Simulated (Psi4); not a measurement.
Psi4 1.11, BP86/def2-svp: Mo(O)2(OMe)(NMe2) (C[O][Mo](=[O])(=[O])[N](C)C), 17 atoms. The geometry is a generated start, not checked to be a minimum at this level.

```yaml
task: energy
method: bp86
basis: def2-svp
memory: 3 GB
maxiter: 100
keys_of_the_molecule_block: symmetry c1
scf_type: df (default)
guess: auto, which took SAD (default)
scf_initial_accelerator: adiis (default)
e_convergence: 1e-06 (default)
d_convergence: 1e-06 (default)
dft_radial_points: 75 (default)
dft_spherical_points: 302 (default)
effective_core_potentials: those of the basis set, past Kr
basis_functions: 174
grid_points: 362396
```

```xyz
17

Mo     0.9649     0.3705     0.7486
O      1.8045     1.7304     0.3698
O      0.7273     0.1015     2.3541
O      1.5244    -1.0770    -0.0965
C      2.2183    -2.2098    -0.5054
H      1.9667    -3.0599     0.1476
H      1.9476    -2.4589    -1.5412
H      3.3029    -2.0246    -0.4559
N     -0.7803     0.6912     0.0561
C     -1.9797     0.1236     0.6546
C     -1.1356     1.7618    -0.8641
H     -2.5276     0.8895     1.2253
H     -2.6477    -0.2710    -0.1218
H     -1.7021    -0.6901     1.3326
H     -1.7586     1.3797    -1.6832
H     -1.7001     2.5468    -0.3393
H     -0.2248     2.1964    -1.2813
```

Charge 0 and multiplicity 1 are set for this test and not shown to be the ground state.

One run each on 2 threads. Values of diis_max_vecs tried: 3, 6, 10 (default), 20.

**Question.** Which value of diis_max_vecs needs the fewest SCF iterations, and what happens away from it?

**Answer.** Fewest SCF iterations, within one of each other: 6 with 14, 10 (default) with 13, 20 with 13. The run ends without SCF convergence in 100 iterations at 3.

```json
[
 {"diis_max_vecs": "3", "SCF iterations": "100", "end": "no convergence"},
 {"diis_max_vecs": "6", "SCF iterations": "14", "end": "same solution"},
 {"diis_max_vecs": "10 (default)", "SCF iterations": "13", "end": "same solution"},
 {"diis_max_vecs": "20", "SCF iterations": "13", "end": "same solution"}
]
```
